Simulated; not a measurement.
Abridged output:

```
Relaxation: its limit of steps is 50 (relax.max_steps)
Pseudopotential: Cu, paw, valence charge 19
Crystal: 1 atoms, lattice volume = 11.881 Å³
Basis set: ecut = 420 eV, 259 PW (Γ), exchange–correlation on 36×36×36 points (8 copies of the dense FFT grid, shifted against one another)
Bands: 14, of which v1, the nominal top of the filled ones, is band 10 counted from 1 (9 counted from 0)
Symmetry: 12 space group operations
k-points: 2736 of 29791
Functional: x = pbe(κ = 0.804, μ = 0.2195149727645171), c = pbe(β = 0.06672455060314922)
SCF iter   1: F=—  HF=-6625.178719 eV  |F-HF|=—  |Δ(HF+E_count)|=         —  Δρ=7.01e-4  dr2=1.25e-5  ethr=1.77e-3  ⟨swp⟩=5.3  Hψ=190837  notcnv=0
SCF iter   2: F=—  HF=-6625.178843 eV  |F-HF|=—  |Δ(HF+E_count)|=   1.24e-4  Δρ=3.72e-4  dr2=3.96e-6  ethr=6.58e-8  ⟨swp⟩=3.1  Hψ=99214  notcnv=0
SCF 1 converged in 6 iterations: F = -6625.178857 eV  dr2 = 9.82e-13
relax step   1: F+E_penalty+E_count = -6625.17885700 eV  Δ(F+E_penalty+E_count) = +0.000e0 eV  max|allowed force component| = 0.000e0 eV/Å  Δτ_max = 0.0000 Å  P = +0.911 GPa  Ω = 11.881 Å³  fix = [a, b, gamma]  reactions: a +1.249, b +1.249 GPa  (6 SCF iters, dr2 threshold 1.00e-7 eV, accepted)
[... steps on the carried basis left out ...]
relax step   3: F+E_penalty+E_count = -6625.17885662 eV  Δ(F+E_penalty+E_count) = +2.213e-6 eV  max|allowed force component| = 0.000e0 eV/Å  Δτ_max = 0.0000 Å  P = +0.776 GPa  Ω = 11.893 Å³  energy of the carried Pulay correction = -8.664e-6 eV  fix = [a, b, gamma]  reactions: a +1.164, b +1.164 GPa  (6 SCF iters, dr2 threshold 4.88e-8 eV, accepted)
Crystal: 1 atoms, lattice volume = 11.893 Å³
SCF iter   1: F=—  HF=-6625.178833 eV  |F-HF|=—  |Δ(HF+E_count)|=         —  Δρ=3.16e-4  dr2=2.44e-7  ethr=1.44e-9  ⟨swp⟩=3.5  Hψ=313030  notcnv=0
SCF iter   2: F=—  HF=-6625.178857 eV  |F-HF|=—  |Δ(HF+E_count)|=   2.42e-5  Δρ=1.58e-4  dr2=6.10e-8  ethr=1.28e-9  ⟨swp⟩=1.0  Hψ=38304  notcnv=0
SCF 4 converged in 9 iterations: F = -6625.178865 eV  dr2 = 1.11e-21
SCF converged after 9 iterations
Free energy (F): -6625.178865 eV
Internal energy: -6625.168565 eV  (E = F + TS)
E sigma→0 (E₀):  -6625.173715 eV
Entropy (-TS):   -0.010300 eV (-10.300 meV/atom)
Fermi energy:    16.638014 eV
--- Forces (eV/Å), atoms counted from 1 ---
  atom   1  Cu     0.00000000    -0.00000000     0.00000000
--- Stress (GPa, compression-positive) ---
        1.163306      -0.000000       0.000000
       -0.000000       1.163306       0.000000
        0.000000       0.000000      -0.001778
  P = ⅓ Tr σ = 0.7749 GPa (7.749 kbar)
--- Relaxed structure (3 steps of the walk, 3 accepted, 1 SCFs on fresh bases) ---
  cell:  # Å, volume = 11.8928 Å³
    - [2.5559284487906737, 1.5726577461479067e-41, 1.2479528000091976e-52]
    - [1.2779642243953369, 2.213498966908077, 1.7566563476351162e-11]
    - [1.2779642243953369, -0.7378329889860415, 2.1021097261652573]
  atoms:
    - { symbol: Cu, position: [0.0, 0.0, 0.0] }
```

### Question
What was computed, and what are the main results?

### Answer
Cu, 1 atom in the cell, with PBE (PAW; 420 eV plane waves; no spin-orbit coupling). The last SCF converged to F = -6625.178865 eV, or -6625.1789 eV per atom, at a pressure of 0.77 GPa. The total energy compares only with runs of the same code, potentials and settings.

The cells carry an imposed strain or load. Whether these cells are dynamically stable was not tested. All final runs are without spin polarisation. The cell was made from Cu in the fcc (Cu type) structure (space group Fm-3m, No. 225) by this change: biaxial strain −0.42 %, plane normal [111], relaxed out of plane.

Keys are those of the program.
